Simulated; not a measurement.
WO₃ under load (space group P4/mmm): band-edge transport data

```yaml
crystal:
  lattice:
    - [3.80492, 0.00000, 0.00000]
    - [0.00000, 3.80492, 0.00000]
    - [0.00000, 0.00000, 3.79857]
  atoms:
    - { symbol: W, position: [0.00000, 0.00000, 0.00000] }
    - { symbol: O, position: [0.00000, 0.00000, 0.50000] }
    - { symbol: O, position: [0.50000, 0.00000, 0.00000] }
    - { symbol: O, position: [0.00000, 0.50000, 0.00000] }
```

Level of theory: PBEsol with spin-orbit coupling, rigid bands (plane waves, PAW). Condition of this run: biaxial stress xx = yy = -1 GPa (compression positive) (the target of the relaxation). Geometry: cell and atoms relaxed with PBEsol, then loaded as said.

The band gap is 0.39 eV and the electron conductivity mass (300 K, dilute) comes out as 0.26 mₑ. The hole conductivity mass (300 K, dilute) is 1.91 (x), 1.91 (y), 2.2 (z) mₑ. The effective density of states N_c (300 K) is 7.5e18 cm⁻³. The effective density of states N_v (300 K) comes out as 6.2e20 cm⁻³ and the density-of-states mass, electrons comes out as 0.45 mₑ. The density-of-states mass, holes comes out as 8.5 mₑ and the Seebeck coefficient, n-type 1e19 cm⁻³, 300 K is -218 μV/K. The best n-type power factor at 300 K for τ = 10 fs (best axis; densities from 1e16 to 1e21 cm⁻³ tried, whether or not they can be reached) is 24 μW/(cm·K²) at 3e20 cm⁻³ and the Seebeck coefficient, p-type 1e19 cm⁻³, 300 K is 570 μV/K.

Rigid bands; masses and Seebeck coefficients take one relaxation time τ for all states and one kind of carrier; polarons and phonon drag are left out.

WO3 under load (space group P4/mmm) is not the form stable at room temperature and pressure; it is a metastable, high-pressure, high- or low-temperature or hypothetical form.
